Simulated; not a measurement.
**BeTe under a change: biaxial strain −0.90 %, plane normal [111], relaxed out of plane**

Start from BeTe in the zinc blende structure (space group F-43m, No. 216; a = 5.664 Å). Axes: x, y, z lie along the cube axes.

Now apply this change: biaxial strain −0.90 %, plane normal [111], relaxed out of plane (Cartesian); in-plane vectors clamped, the third vector and the atoms free.

All numbers come from PBE/PAW, no spin-orbit coupling. k-mesh 10×10×10 (Γ-centred); smearing 0.05 eV (Fermi–Dirac).

```tsv
quantity	base	changed	shift
volume per atom	22.71 Å³	22.38 Å³	-0.33 Å³
space group	F-43m (No. 216)	R3m (No. 160)	–
shortest interatomic distance	2.452 Å	2.437 Å	-0.015 Å
energy relative to the base (free energy F)	0 meV/atom	+1.6 meV/atom	+1.6 meV/atom
pressure (mean of the normal stresses, compression positive)	0.00 GPa	0.85 GPa	+0.85 GPa
band gap	2.03 eV	1.96 eV	-0.07 eV
gap character	–	indirect, Γ → F	–
smallest direct gap	3.64 eV	3.48 eV	-0.166 eV
valence-band top at Γ (three highest levels, from the VBM)	0.00, 0.00, 0.00 eV	0.00, 0.00, -0.10 eV	–
valley order (the lowest conduction-band minima on the path, energy above the VBM, named in the base's zone)	X along ⟨100⟩ 2.03 eV; L along ⟨111⟩ 3.04 eV	X along [100] 1.96 eV; L along [1-11] 3.01 eV; L along [111] 3.15 eV	–
out-of-plane strain	–	+0.35 %	–
ratio −ε⊥/ε∥	–	0.39	–
mean in-plane stress (compression positive)	–	+1.3 GPa	–
```

Spin-orbit coupling, missing from the scalar runs, can matter with Te. Whether these cells are dynamically stable was not tested. k-point labels follow each cell's own Brillouin zone.
